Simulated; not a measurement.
Base system: CdS in the wurtzite structure (space group P6_3mc, No. 186; a = 4.164 Å, c = 6.769 Å).

The values are results of r2SCAN (plane waves to 500 eV, PAW, without spin-orbit coupling), earlier PAW set, not measurements.

One change was made to it. Results:

The density grows by 2.78 g/cm³ (4.72 g/cm³ → 7.50 g/cm³); the shortest interatomic distance increases by 0.105 Å, from 2.545 Å to 2.650 Å; the band gap becomes zero (base: 1.63 eV).

Question: What was done to the base?
A) S → P
B) S → Si
C) S → Pd

Answer: C, S → Pd. For comparison, the density in the other runs: S → Si gives 4.68 g/cm³; S → P gives 4.89 g/cm³.

No phonon test of stability was made. As relaxed here, CdPd, CdSi and CdP are hypothetical phases, not in the database extracts checked. All final runs are without spin polarisation. CdPd (to P6_3/mmc), CdSi (to P6_3/mmc) and CdP changed shape or symmetry markedly on relaxing and may have left the parent's structure type.

The program is a quantum-chemistry and plane-wave code.
